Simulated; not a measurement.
# Response to strain in FeO

The reference is FeO in the rock salt structure (space group Fm-3m, No. 225; a = 4.311 Å; ferromagnetic; relaxed with 0.1 eV smearing).

Strains are applied to the cell and any free atomic positions relax.

Method: PBE, no spin-orbit coupling.

Notes on the quantities. energy relative to the base: free energy F.

| isotropic strain (%) | energy relative to the base (meV/atom) |
|---|---|
| -3.68 | 77.4 |
| -0.86 | ? |
| 0 | 0.0 |
| 0.6 | 1.8 |
| 5.87 | 144.7 |

Fit ΔE = Aε² + Bε³ (ε in %) to the rows shown and predict the withheld row.

Least squares on the printed values gives A = 5.13 and B = -0.16 meV/atom (largest residual 0.0 meV/atom); this predicts 3.9 meV/atom, and the run gives 3.9 meV/atom, in agreement.

Stability against distortions was not tested. No Hubbard U is applied and the magnetic state is the run's own (FeO ferromagnetic); other magnetic orders, which need larger cells, were not tried and can change the gap. In its common phase, real FeO is an antiferromagnetic insulator at low temperature.
